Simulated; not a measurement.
## zinc-blende InP: the defect As_P

Level of theory: PBE, PAW (plane waves to 420 eV). Set-up: 64-site cell; 2×2×2 shifted k-points; start: the P site; no spin–orbit coupling.

Neighbours after relaxation, in Å: of the As atom: In 2.65, In 2.65, In 2.65, In 2.65.

Formation energies E_f are those of the neutral cell. Chemical conditions: In-rich (Δμ(P) = -0.49 eV, Δμ(As) = -0.48 eV, bounded by zinc-blende InAs; only phases computed here count, gases as isolated molecules at 0 K). Reference phases: As: rhombohedral As, P: black phosphorus.

| charge | moment (μB) | largest move off a lattice site (Å) | E_f, In-rich (eV) |
|---|---|---|---|
| 0 | not spin-polarised | 0.06 | 0.04 |
